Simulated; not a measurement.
Start of a relaxation of rock-salt TiN (1 1 0) on zinc-blende AlAs (1 1 0) (film strained to the substrate, started from cuts of the bulks and a machine-learned relaxation; slabs Al8As8 and N12Ti12, which can lie off the formulas), prepared with a machine-learned potential:

```yaml
crystal:
  lattice:
    - [4.05074, 0.00000, 0.04859]
    - [4.05074, 5.72861, 0.08312]
    - [-1.36529, -0.31559, 26.72292]
  atoms:
    - { symbol: Al, position: [0.87290, 0.01896, 0.12634] }
    - { symbol: Al, position: [0.95312, 0.48597, 0.05721] }
    - { symbol: Al, position: [0.84687, 0.02245, 0.27802] }
    - { symbol: Al, position: [0.83661, 0.51867, 0.20200] }
    - { symbol: Al, position: [0.89769, 0.01966, 0.43026] }
    - { symbol: Al, position: [0.87376, 0.52030, 0.35341] }
    - { symbol: Al, position: [0.94170, 0.99043, 0.58576] }
    - { symbol: Al, position: [0.92855, 0.49225, 0.49933] }
    - { symbol: As, position: [0.69643, 0.24668, 0.04836] }
    - { symbol: As, position: [0.62926, 0.76554, 0.12626] }
    - { symbol: As, position: [0.59005, 0.26753, 0.20165] }
    - { symbol: As, position: [0.59614, 0.77177, 0.27792] }
    - { symbol: As, position: [0.62517, 0.26895, 0.35469] }
    - { symbol: As, position: [0.65005, 0.76770, 0.42926] }
    - { symbol: As, position: [0.67537, 0.24773, 0.50912] }
    - { symbol: As, position: [0.68489, 0.74372, 0.57550] }
    - { symbol: N, position: [0.42128, 0.53099, 0.66371] }
    - { symbol: N, position: [0.91459, 0.03719, 0.65701] }
    - { symbol: N, position: [0.18427, 0.28203, 0.71627] }
    - { symbol: N, position: [0.68177, 0.78471, 0.71591] }
    - { symbol: N, position: [0.94613, 0.03596, 0.77779] }
    - { symbol: N, position: [0.44605, 0.53581, 0.77730] }
    - { symbol: N, position: [0.70959, 0.78649, 0.83547] }
    - { symbol: N, position: [0.20904, 0.28758, 0.83588] }
    - { symbol: N, position: [0.46904, 0.54192, 0.89793] }
    - { symbol: N, position: [0.97306, 0.03768, 0.89764] }
    - { symbol: N, position: [0.22564, 0.29096, 0.94952] }
    - { symbol: N, position: [0.73475, 0.79154, 0.95235] }
    - { symbol: Ti, position: [0.68309, 0.28373, 0.71753] }
    - { symbol: Ti, position: [0.18285, 0.78402, 0.71762] }
    - { symbol: Ti, position: [0.91673, 0.53467, 0.66039] }
    - { symbol: Ti, position: [0.42096, 0.03260, 0.66197] }
    - { symbol: Ti, position: [0.20909, 0.78730, 0.83634] }
    - { symbol: Ti, position: [0.70892, 0.28778, 0.83665] }
    - { symbol: Ti, position: [0.44667, 0.03545, 0.77710] }
    - { symbol: Ti, position: [0.94695, 0.53490, 0.77687] }
    - { symbol: Ti, position: [0.73275, 0.29077, 0.95326] }
    - { symbol: Ti, position: [0.23335, 0.79304, 0.95191] }
    - { symbol: Ti, position: [0.97030, 0.54066, 0.89609] }
    - { symbol: Ti, position: [0.47241, 0.03836, 0.89585] }
```

These are PBE (plane waves to 420 eV, PAW) values and carry that method's errors. Spin–orbit coupling is left out; the runs are not spin-polarised. Its k-point mesh 8×5×1, Fermi–Dirac width 0.05 eV.

Held fixed: cell quantities a, b, gamma; free forces relaxed under 0.04 eV/Å.

### Question
What does it relax into, and how much energy is released?

### Answer
The energy falls by 2.014 eV, and the end has space group P1.

```yaml
crystal:
  lattice:
    - [4.04904, 0.00046, 0.12711]
    - [4.05200, 5.72827, 0.02521]
    - [-0.83785, -0.94820, 25.98034]
  atoms:
    - { symbol: Al, position: [0.06720, 0.88768, 0.11901] }
    - { symbol: Al, position: [0.09667, 0.35863, 0.03617] }
    - { symbol: Al, position: [0.02217, 0.93230, 0.27267] }
    - { symbol: Al, position: [0.04179, 0.41290, 0.19159] }
    - { symbol: Al, position: [0.98171, 0.97232, 0.42913] }
    - { symbol: Al, position: [0.00307, 0.45117, 0.34807] }
    - { symbol: Al, position: [0.95809, 0.99535, 0.58443] }
    - { symbol: Al, position: [0.97030, 0.48350, 0.50171] }
    - { symbol: As, position: [0.83631, 0.11903, 0.04276] }
    - { symbol: As, position: [0.81268, 0.64221, 0.11260] }
    - { symbol: As, position: [0.79044, 0.16428, 0.19503] }
    - { symbol: As, position: [0.77276, 0.68172, 0.27007] }
    - { symbol: As, position: [0.75242, 0.20185, 0.35060] }
    - { symbol: As, position: [0.73200, 0.72204, 0.42564] }
    - { symbol: As, position: [0.71263, 0.24119, 0.50803] }
    - { symbol: As, position: [0.69978, 0.75367, 0.57780] }
    - { symbol: N, position: [0.40509, 0.54848, 0.66560] }
    - { symbol: N, position: [0.89696, 0.05665, 0.65777] }
    - { symbol: N, position: [0.14383, 0.31003, 0.72120] }
    - { symbol: N, position: [0.64319, 0.81061, 0.71997] }
    - { symbol: N, position: [0.87877, 0.07534, 0.78094] }
    - { symbol: N, position: [0.37664, 0.57752, 0.78115] }
    - { symbol: N, position: [0.61367, 0.84080, 0.83995] }
    - { symbol: N, position: [0.11283, 0.34158, 0.83937] }
    - { symbol: N, position: [0.35087, 0.60389, 0.89958] }
    - { symbol: N, position: [0.84943, 0.10521, 0.90059] }
    - { symbol: N, position: [0.07324, 0.38175, 0.96275] }
    - { symbol: N, position: [0.58810, 0.86690, 0.95533] }
    - { symbol: Ti, position: [0.64216, 0.31165, 0.71917] }
    - { symbol: Ti, position: [0.14309, 0.81076, 0.71968] }
    - { symbol: Ti, position: [0.90404, 0.54925, 0.66538] }
    - { symbol: Ti, position: [0.40734, 0.04643, 0.66652] }
    - { symbol: Ti, position: [0.11309, 0.84137, 0.84184] }
    - { symbol: Ti, position: [0.61733, 0.33712, 0.84114] }
    - { symbol: Ti, position: [0.37889, 0.07526, 0.77992] }
    - { symbol: Ti, position: [0.88035, 0.57377, 0.77863] }
    - { symbol: Ti, position: [0.58913, 0.36602, 0.95430] }
    - { symbol: Ti, position: [0.08262, 0.87197, 0.95499] }
    - { symbol: Ti, position: [0.84756, 0.60712, 0.90112] }
    - { symbol: Ti, position: [0.34956, 0.10514, 0.90127] }
```
